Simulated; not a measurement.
**SnSe2: alloy series**

The parent structure is SnSe2 in the CdI2 type structure (space group P-3m1, No. 164; a = 3.8403 Å, c = 6.0057 Å; layered, stacked along the Cartesian z axis).

The other end (x = 1) is SnO2 in the CdI2 type structure (space group P-3m1, No. 164; a hypothetical phase, not in the database extracts checked; layered, stacked along the Cartesian z axis): 13.72 Å³/atom, gap 1.87 eV; this end may not be an ambient phase.

O replaces a fraction x of Se; each row is one arrangement (x, atoms in the cell, starting space group or random), fully relaxed.

Calculations: unnamed code, PBE-D3(BJ), PAW, cutoff 420 eV, no spin-orbit coupling.

Candidates:
(a) x(O) = 0.333, 9 atoms, R3
(b) x(O) = 0.625, 12 atoms, Cm
(c) x(O) = 0.333, 9 atoms, C2/m
(d) x(O) = 0.375, 12 atoms, P3m1
(e) x(O) = 0.375, 12 atoms, P1

Base values:

* **Volume per atom**: 25.57 Å³

Order them by volume per atom, lowest first.

(b) x(O) = 0.625, 12 atoms, Cm (19.68 Å³), (d) x(O) = 0.375, 12 atoms, P3m1 (20.54 Å³), (a) x(O) = 0.333, 9 atoms, R3 (21.94 Å³), (e) x(O) = 0.375, 12 atoms, P1 (22.34 Å³), (c) x(O) = 0.333, 9 atoms, C2/m (22.78 Å³)

Each cell is one ordered arrangement of few atoms, which overstates ordering effects compared with a random alloy. Stability against distortions was not tested. The final runs are not spin-polarised.
